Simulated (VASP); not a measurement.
## CsPbBr3: band gap against strain

CsPbBr3 (cubic perovskite, Pm-3m, 43.312 Å³/atom and stress up to 0.03 GPa in the relaxed cell, cube axes along x, y and z) under a strain ε along a cube axis (axis z), the other axes held. PBE in VASP (plane waves, PAW), 480 eV, 6×6×6 Γ-centred mesh, Gaussian smearing 0.05 eV; ions are relaxed, or left where forces stay under 0.02 eV/Å, within the symmetry of each cell. Against the start cell, which lies near the measured one, the relaxed cell differs by 7.1 % in volume; the values below rest on it. Gaps are the smallest on the run's k-mesh, which can miss an edge that lies off it, without spin-orbit coupling; in all rows the valence edge lies at about 0.9 Å⁻¹ from Γ and the conduction edge at about 0.9 Å⁻¹ from Γ.

Here s stands for strain and Eg for gap.

| strain (%) | gap (eV) |
|---|---|
| -3.00 | ? |
| -2.00 | 1.67 |
| -1.50 | 1.70 |
| -0.50 | 1.76 |
| 0.00 | 1.79 |

Problem. Fit Eg against s with a straight line, and predict the withheld value at s = -3.00.

Solution. Means: s -1.0000, Eg 1.730. About the means, the sum of products is 0.15000 and the sum of squares of s is 2.5000; the slope is their ratio. Least squares gives Eg = 1.790 + 0.0600·s. Residuals (row less fit): 0.000, 0.000, 0.000, 0.000; standard error 0.000 (degrees of freedom: 2). The residuals vanish only because the gaps are rounded to 0.01 eV. Over these rows the gap moves by about 6 eV per unit strain. At the withheld row, Eg = 1.790 + 0.0600 × (-3.0) = 1.610 eV. The calculation gives 1.60 eV, 0.010 eV below the prediction (5.3 % of the range of Eg in the table). The row lies outside the fitted rows, so this is an extrapolation. The scatter of the fitted rows lies below the table's last printed digit.

With Pb, Bi, Tl or Hg spin-orbit coupling changes such a gap by tenths of an eV to over 1 eV. The primitive cell can neither tilt nor turn polar against its symmetry, as such crystals can under strain. CsPbBr3 is here the ideal cubic form; the compound distorts at low or room temperature. Spin-orbit coupling is left out, which can shift this property for CsPbBr3. Rows are the converged runs of the series near zero and its far end, less any whose ions stayed unrelaxed beside relaxed ones; series whose fitted rows scatter by over a few per cent of the range, as at a crossing or softening among them, aren't shown in this form. Most that stay on the fit to the last digits aren't either.
